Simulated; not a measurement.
An input (PBE, no SOC):

Input:
```yaml
crystal:
  lattice:
    - [4.666916416, 0, 0]
    - [0, 6.60001649, 0]
    - [0, 0, 15]
  atoms:
    - { symbol: Cs, position: [0, 0.25, 0.5] }
    - { symbol: I, position: [0.5, 0.75, 0.5] }
basis: { ecutwfc: 420, ecutrho_ratio: 4, xc_grid: 2, fft_grid_basis: typed }
kpoints: { mp_grid: { grid: [7, 5, 1] } }
hamiltonian:
  xc: pbe
  dispersion: none
  pseudopotentials: { kind: paw }
scf: { occupations: { method: fermi_dirac, width: 0.05 }, convergence: { dr2_threshold: 0.0000000002 } }
relax: { f_tol: 0.01, max_steps: 50 }
output: { forces: true, stress: true }
checkpoint: { write: state.ck, write_every: 1000 }
```

Task: Which symmetry and how many k-points will the program report, and about how many plane waves at Γ?

Result: Space group Pmmm (ITA 47) with 8 operations, k-points 12 of 35, and 9051 plane waves at Γ.

No phonon test of stability was made. The cell was made from CsI in the CsCl type structure (space group Pm-3m, No. 221) by this change: a free-standing slab of 1 layer (2 atoms, 2 a layer) is cut normal to [110], with 15 Å of vacuum and the in-plane cell held at bulk; forces were under the threshold from the start, so the atoms kept their bulk positions.
